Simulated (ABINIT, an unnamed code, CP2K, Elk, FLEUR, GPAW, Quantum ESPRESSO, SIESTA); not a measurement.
**Code comparison for Sb₂Te₃ (R-3m, 5 atoms in the cell)**

Self-consistent single point.

```xyz
5
Lattice="2.1152 1.2212 10.4113 -2.1152 1.2212 10.4113 0.0000 -2.4424 10.4113" Properties=species:S:1:pos:R:3 pbc="T T T"
Sb     0.0000     0.0000    18.8716
Sb     0.0000     0.0000    12.3624
Te     0.0000     0.0000    24.4420
Te     0.0000     0.0000     6.7921
Te     0.0000     0.0000     0.0000
```

All programs got the same cell, k-point mesh and kind of occupations (in the unnamed code's words: kpoints.mp_grid.grid = 4 4 4; scf.occupations.method = gaussian; scf.occupations.width = 0.05 eV); potentials, basis and cutoffs are each program's usual ones.

```tsv
code	model	pressure (GPa)	largest force (eV/Å)	gap on the mesh (eV)	k-points	cutoff
Quantum ESPRESSO	PBE, PSlibrary ultrasoft (PBE) pseudopotentials	3.33	0.427	0.279	13	40 Ry
SIESTA	GGA PBE, numerical atomic orbitals TZP, PseudoDojo PBE standard norm-conserving potentials (rewritten from UPF to PSML)	4.00	0.966	0.305	44	grid 350 Ry
unnamed code	PBE, default PAW files	3.35	0.410	0.283	13	420 eV
FLEUR	PBE, all-electron FLAPW (FLEUR), scalar-relativistic valence	–	0.423	0.285	13	Kmax 3.9 1/bohr
GPAW	PBE, GPAW PAW datasets PBE (gpaw-data 1.0.1)	3.05	0.376	0.276	13	600 eV
Elk	PBE, all-electron FP-LAPW, Elk's shipped species files, APW+lo basis with extra local orbitals	–	0.367	0.279	13	rgkmax 7.5
CP2K	PBE, GPW, DZVP-MOLOPT-SR-GTH basis, GTH-PBE potentials (GTH_POTENTIALS)	4.37	0.575	0.271	36	grid 400 Ry
ABINIT	PBE, norm-conserving pseudopotentials (PseudoDojo nc-sr-05 PBE standard)	3.30	0.409	0.277	13	82 Ry
```

Size of the force on each atom (eV/Å): Sizes of forces hide their directions.

```tsv
code	Sb1	Sb2	Te3	Te4	Te5
Quantum ESPRESSO	0.144	0.144	0.427	0.427	0.000
SIESTA	0.360	0.360	0.966	0.966	0.000
unnamed code	0.109	0.109	0.410	0.410	0.000
FLEUR	0.119	0.119	0.423	0.423	0.000
GPAW	0.111	0.111	0.376	0.376	0.000
Elk	0.074	0.074	0.367	0.367	0.000
CP2K	0.174	0.174	0.575	0.575	0.000
ABINIT	0.114	0.114	0.409	0.409	0.000
```

A dash marks a value that a program does not give, or that is left out as unsure.

Gaps are read on the mesh.

The spread over the programs that give each value: pressure within 1.32 GPa; largest force within 0.599 eV/Å; gap on the mesh within 0.034 eV.

The starting cell comes from a database of computed structures (which also holds hypothetical and non-ambient phases and stackings), without a prior relaxation at this level. Its lattice was rescaled by a random factor within 2.5 % of one. On the unnamed code's run: Spin-orbit coupling is off. In the base run, with a pressure of about 3 GPa the cell is away from its equilibrium volume at this level.

Task: Why do the programs differ, and what cannot be compared?

Result: Differences of this kind can come from the potentials, where these differ, and from what each basis and cutoff leave unconverged. The valence holds different numbers of electrons (Quantum ESPRESSO 28, SIESTA 78, the unnamed code 78, FLEUR 78, GPAW 48, CP2K 28, ABINIT 78). The zero of total energies and Fermi levels follows the potentials and each program's conventions, so they are not compared here. SIESTA and CP2K use small atom-centred bases, whose incompleteness enters pressures, forces and empty levels differently from a plane-wave cutoff. FLEUR and Elk treat all electrons, but the usual bases taken here (sphere radii, linearisation, local orbitals, empty states) were not tested for convergence, so the values are no reference for the others. The unnamed code's pressure is given at a fixed set of plane waves, as the other plane-wave codes print theirs. The programs reduce the same mesh by symmetry to different extents, which changes the work and not the result. In the pressure, CP2K (by 1.05) lies more than 1 GPa from the median of the plane-wave programs. In the force vectors, SIESTA (by 0.557) and CP2K (by 0.165) lie more than 0.08 eV/Å from the median of the plane-wave programs.

Keys are those of the unnamed code.
